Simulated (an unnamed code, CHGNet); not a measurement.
Equilibrium lattice constant a of MgCl₂ (R-3m, No. 166) at several levels of theory

No measured value is used here.

```json
[
 {"level (code)": "CHGNet 0.3.0", "value (Å)": "3.708"},
 {"level (code)": "LDA (unnamed code)", "value (Å)": "3.568"},
 {"level (code)": "PBE (unnamed code)", "value (Å)": "3.675"},
 {"level (code)": "PBEsol (unnamed code)", "value (Å)": "3.621"},
 {"level (code)": "PBE-D3(BJ) (unnamed code)", "value (Å)": "3.624"},
 {"level (code)": "PBE-D4 (unnamed code)", "value (Å)": "3.634"},
 {"level (code)": "r²SCAN-D4 (unnamed code)", "value (Å)": "3.630"},
 {"level (code)": "r²SCAN+rVV10 (unnamed code)", "value (Å)": "3.624"},
 {"level (code)": "HSE06 (unnamed code)", "value (Å)": "3.648"}
]
```

CHGNet 0.3.0, LDA, PBE, PBEsol, PBE-D3(BJ), PBE-D4, r²SCAN-D4, r²SCAN+rVV10, HSE06: the relaxation could not lower the start's symmetry, so the cell can be a saddle point above a distorted one. K meshes differ between the levels. The unnamed code's density-functional and Hartree–Fock values are scalar-relativistic unless marked +SOC, with PAW data made under PBE.

Machine-learned potentials (CHGNet 0.3.0) are trained on DFT data: a solid inside that data is no test of them.

The unnamed code is an electronic-structure program.
